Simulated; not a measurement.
A geometry from early in the relaxation of Li on the 1x1 (100) surface of monoclinic HfO2 (cut with top plane 2 O), one in a 1x1 cell, started at the site 'over Hf at depth 1.0 Å'.

Host crystal: monoclinic HfO2, with a band gap (PBE, scalar-relativistic without spin-orbit coupling).

```yaml
crystal:
  lattice:
    - [5.21201, 0.00000, 0.00000]
    - [0.00000, 5.35246, 0.00000]
    - [0.00000, 0.00000, 28.50000]
  atoms:
    - { symbol: O, position: [0.18629, 0.86339, 0.33630] }
    - { symbol: O, position: [0.31371, 0.36339, 0.33630] }
    - { symbol: Hf, position: [0.07292, 0.16028, 0.37287] }
    - { symbol: Hf, position: [0.42708, 0.66028, 0.37287] }
    - { symbol: O, position: [0.73895, 0.90072, 0.39944] }
    - { symbol: O, position: [0.76105, 0.40072, 0.39944] }
    - { symbol: O, position: [0.24321, 0.43921, 0.42373] }
    - { symbol: O, position: [0.25679, 0.93921, 0.42373] }
    - { symbol: Hf, position: [0.55357, 0.17504, 0.45058] }
    - { symbol: Hf, position: [0.94644, 0.67504, 0.45058] }
    - { symbol: O, position: [0.66702, 0.50181, 0.48738] }
    - { symbol: O, position: [0.83298, 0.00181, 0.48738] }
    - { symbol: O, position: [0.16702, 0.67450, 0.51262] }
    - { symbol: O, position: [0.33298, 0.17450, 0.51262] }
    - { symbol: Hf, position: [0.05356, 0.00128, 0.54942] }
    - { symbol: Hf, position: [0.44643, 0.50128, 0.54942] }
    - { symbol: O, position: [0.74321, 0.73711, 0.57627] }
    - { symbol: O, position: [0.75679, 0.23711, 0.57627] }
    - { symbol: O, position: [0.23895, 0.27560, 0.60056] }
    - { symbol: O, position: [0.26105, 0.77559, 0.60056] }
    - { symbol: Hf, position: [0.57292, 0.01603, 0.62713] }
    - { symbol: Hf, position: [0.92708, 0.51603, 0.62713] }
    - { symbol: O, position: [0.68629, 0.31293, 0.66370] }
    - { symbol: O, position: [0.81371, 0.81293, 0.66370] }
    - { symbol: Li, position: [0.57292, 0.01603, 0.73598] }
```

Slab: 25 atoms, 9.3 Å thick at the start under the adsorbate (thin: gaps and levels are the slab's own); k 4x4x1, smearing 0.01 eV, dipole-corrected; one frame; no symmetry held; spin-polarised, no spin-orbit, no U, no dispersion correction.

Problem. Which of the free atoms feel forces over three tenths of the largest in PBE run with an electronic-structure code, and what are they? Held atoms (counted from 1): 1, 2, 3, 4, 5, 6, 7, 8, 9, 10, 11, 12.

Solution. 

```tsv
atom	Fx (eV/Å)	Fy	Fz
Hf21	-0.98	-0.33	-0.55
O24	-0.16	0.18	0.91
O23	0.12	-0.04	0.92
Hf22	0.67	-0.08	-0.49
Li25	0.39	0.09	-0.55
```
